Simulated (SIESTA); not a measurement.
A working SIESTA input for ZrSiO4 (I4_1/amd, 12 atoms in the cell) (DFT, GGA PBE, numerical atomic orbitals DZP, PseudoDojo PBE standard norm-conserving potentials (rewritten from UPF to PSML)):

```
# files in the folder: Zr.psml Si.psml O.psml (PseudoDojo PBE standard)
SystemName  ZrSiO4
SystemLabel zrsio4

NumberOfAtoms                12
NumberOfSpecies              3
%block ChemicalSpeciesLabel
  1 40 Zr
  2 14 Si
  3 8 O
%endblock ChemicalSpeciesLabel
LatticeConstant              5.547279 Ang
%block LatticeVectors
    -0.595517190    0.595517190    0.539183264
     0.595517190   -0.595517190    0.539183264
     0.595517190    0.595517190   -0.539183264
%endblock LatticeVectors
AtomicCoordinatesFormat      ScaledCartesian
%block AtomicCoordinatesAndAtomicSpecies
    -0.000000000    0.595517190    0.269591632  1
     0.000000000    0.000000000    0.000000000  1
     0.595517190    0.000000000    0.269591632  2
     0.000000000    0.000000000    0.539183264  2
     0.595517190    0.376485967   -0.193782465  3
     0.814548412    0.000000000    0.075809167  3
     0.000000000    0.219031222    0.345400799  3
     0.376485967   -0.000000000    0.075809167  3
     0.595517190    0.219031222    0.463374097  3
     0.219031222    0.000000000    0.732965730  3
     0.595517190   -0.219031222    0.463374097  3
     0.376485967    0.595517190    0.193782465  3
%endblock AtomicCoordinatesAndAtomicSpecies

XC.functional                GGA
XC.authors                   PBE
PAO.BasisSize                DZP
PAO.EnergyShift              0.01 Ry
MeshCutoff                   350 Ry
%block kgrid.MonkhorstPack
    4   0   0  0.0
    0   4   0  0.0
    0   0   4  0.0
%endblock kgrid.MonkhorstPack
OccupationFunction           FD
ElectronicTemperature        0.05 eV

MaxSCFIterations             150
SCF.Mixer.Method             Pulay
SCF.Mixer.Weight             0.25
SCF.Mixer.History            8
SCF.DM.Tolerance             1.0E-05
Diag.ParallelOverK           true
WriteForces                  true
Charge.Mulliken              end
```

The run converged in 11 iterations: free energy E − TS -6599.2599 eV; top of the valence band (on the code's own zero) -7.25 eV; gap on the k-point mesh 4.43 eV; pressure 9.04 GPa; largest force (vector length) 0.691 eV/Å. Each of these slips is then made, one at a time:

(1)
```diff
-%endblock LatticeVectors
```

(2)
```diff
-SystemName  ZrSiO4
+SystemName  zrsio4
-LatticeConstant              5.547279 Ang
+LatticeConstant              5.547279
```

(3)
```diff
-SystemName  ZrSiO4
+SystemName  Zr3Si2O8
-NumberOfAtoms                12
+NumberOfAtoms                13
+    -0.084075712    0.624652868    0.255221859  1
```

Problem. Predict the outcome of each change.

Solution. 
(1) A section without its end line. The program stopped before any SCF iteration.

(2) The lattice constant has lost its unit. SIESTA assumes none here: the program stopped before any SCF iteration with “no unit specified for LatticeConstant”.

(3) One atom entered twice. The run converged in 15 iterations without an error; against the sound input the pressure goes from 9.04 to 1471 GPa, the largest force goes from 0.691 to 7297 eV/Å and no clean gap remains on the mesh (levels overlap or are partly filled), against 4.43 eV before. The full log also holds: “siesta: WARNING: Atoms     1    13 too close: rij =    0.499997 Ang” and “siesta: WARNING: Atoms    14    26 too close: rij =    0.499997 Ang”.

The starting cell comes from a database of published, mostly measured structures (it also holds non-ambient and calculated ones), without a prior relaxation at this level. Values carry the incompleteness of an atom-centred basis. In the base run, with a pressure of about 9 GPa the cell is away from its equilibrium volume at this level.

Left out of this page: 4 runs of the series outside the window shown, repeating another row's setting, or not comparable.
